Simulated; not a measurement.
Band offset of ZnS/CuBr (110) on ZnS by the potential line-up, from a (110) superlattice of 7 layers of ZnS and 7 of CuBr (both in the zinc blende type), in-plane lattice that of ZnS; the cell holds Zn7S7Cu7Br7. Offsets are the edge of CuBr less that of ZnS.

The numbers are results of PBE (plane waves to 420 eV, PAW), not measurements. Spin–orbit coupling is left out; PBE gaps are too small against experiment. Its k-point mesh 6×5×1, Fermi–Dirac width 0.01 eV.

```csv
quantity (eV),ZnS,CuBr
valence edge over the bulk's mean potential (PBE),2.193,4.109
conduction edge over the same (PBE),4.208,4.573
```

In the superlattice the mean electrostatic potential energy in CuBr lies -0.416 eV against that in ZnS (PBE).

Task: Work out the offsets.

Result: Valence: 4.109 − (2.193) + (-0.416) = +1.500 eV. Conduction: 4.573 − (4.208) + (-0.416) = -0.051 eV.
